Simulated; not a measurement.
Band offsets of GaAs less GaP at a (0001) junction, both in the wurtzite type (GaP and GaAs held in this type, which need not be the stable form) on the lattice of GaP strained by -2 %, plain interfaces, from a 6/6 superlattice relaxed at PBE. Every level ran on that geometry; hybrids on coarser meshes.

Values marked by level come from PBE (plane waves to 420 eV, PAW); HSE06 (plane waves to 420 eV, PAW); HSE06 with spin-orbit coupling (plane waves to 420 eV, PAW). Geometries and values that name no level are of the first. Values not marked SOC have no spin–orbit coupling; PBE gaps are too small against experiment. Its k-point mesh 9×9×1, Fermi–Dirac width 0.01 eV. HSE06 ran on meshes of its own (6×6×3, 6×6×1); its edges and gaps are taken over the mesh and over extra points off it, mostly where PBE has its edges.

```tsv
level	valence offset (eV)	conduction offset (eV)	alignment
PBE	+0.74	–	–
HSE06 edges, PBE line-up	[?]	[?]	[?]
HSE06	[?]	[?]	–
HSE06+SOC	[?]	[?]	[?]
```

Some entries are withheld; supply them.


- HSE06 edges, PBE line-up, valence offset (eV): +0.78
- HSE06 edges, PBE line-up, conduction offset (eV): -0.30
- HSE06 edges, PBE line-up, alignment: type I
- HSE06, valence offset (eV): +0.83
- HSE06, conduction offset (eV): -0.26
- HSE06+SOC, valence offset (eV): +0.92
- HSE06+SOC, conduction offset (eV): -0.26
- HSE06+SOC, alignment: type I

Against the last row, PBE's valence offset differs by -0.18 eV (PBE less that row).
